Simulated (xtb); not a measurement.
xtb 6.7.1, GFN2-xTB: CC1(C)c2cc(C=O)ccc2-c2ccc(-c3cccc(-c4cc5sccc5s4)c3)cc21, 51 atoms. The geometry is a generated start, not checked to be a minimum at this level.

method: GFN2-xTB
--acc: 1 (default)
--etemp (K): 300 (default)
detailed input (--input): none: ANC optimiser, Lindh (1995) Hessian, microcycle=20, maxdispl=1.0, hlow=0.01 (default)
basis functions: 156
valence electrons: 150

The structure is relaxed from this start with --opt LEVEL for the levels crude, sloppy, loose, lax, normal, tight, vtight, extreme, once each. Up to the end of the extreme run atoms move by at most 1.4 Å along an axis.

Q: Which level is enough to come within 1 meV of the tightest end point?

A: normal: 43 cycles against 68, ending 0.29 meV above.

| level | cycles | energy above the extreme run (meV) | gradient norm (eV/Å) |
|---|---|---|---|
| crude | 4 | 71 | 0.30 |
| sloppy | 14 | 20 | 0.20 |
| loose | 22 | 7.3 | 0.12 |
| lax | 25 | 6.0 | 0.086 |
| normal | 43 | 0.29 | 0.037 |
| tight | 48 | 0.15 | 0.0077 |
| vtight | 68 | under 0.01 | 0.0010 |
| extreme | 68 | — | 0.0010 |
